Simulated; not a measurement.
## By hand: formation energy of ZnMo2N (P6₃/mmc) from the elements

Subject: the formation energy of ZnMo2N (P6₃/mmc) from the elements. Reaction: Zn (hcp) + 2 Mo (bcc) + 1/2 N2 (gas) → ZnMo2N (P6₃/mmc). A negative value means that the right-hand side lies lower. The value is per atom of the solid.

ZnMo2N (P6₃/mmc), 8 atoms in the cell; this is a structure built by hand that this text hasn't matched to a measured one; spin state with PBE: run without spin. Conventional cell: a = 2.8373 Å, b = 2.8373 Å, c = 14.6634 Å, α = 90.00°, β = 90.00°, γ = 120.00°.

The program with PAW potentials; structures come from PBE relaxations, nuclei static, no net charge. The program runs with its default PAW set. Other levels take these structures, unless marked own geometry. A dispersion term (D3(BJ), or D4 for r2SCAN) was computed beside these levels and is taken off wherever the name lacks it. The d electrons get no Hubbard U.

Total energies of the cells in eV, at zero smearing width. They compare only within one column; the weights balance every element.

```
cell              atoms  weight           PBE  r2SCAN (own geometry)
----------------  -----  ------  ------------  ---------------------
ZnMo2N (P6₃/mmc)      8      +1  -27230.99263           -27292.63364
Zn (hcp)              2      −1   -6638.06094            -6651.34255
Mo (bcc)              1      −4   -4956.02195            -4967.59778
N2 (gas)              2      −1    -768.02626             -769.62400
```

PBE: (-27230.99263) − (-6638.06094) − 4 × (-4956.02195) − (-768.02626) = -0.818 eV; dividing by 8 atoms gives -0.10 eV/atom.

r2SCAN (own geometry): (-27292.63364) − (-6651.34255) − 4 × (-4967.59778) − (-769.62400) = -1.276 eV; dividing by 8 atoms gives -0.16 eV/atom.

What follows from the PBE value: A formula unit of ZnMo2N has 4 atoms, so it forms with -0.1022 × 4 = -0.409 eV, or -39.5 kJ/mol at 96.485 kJ/mol per eV.
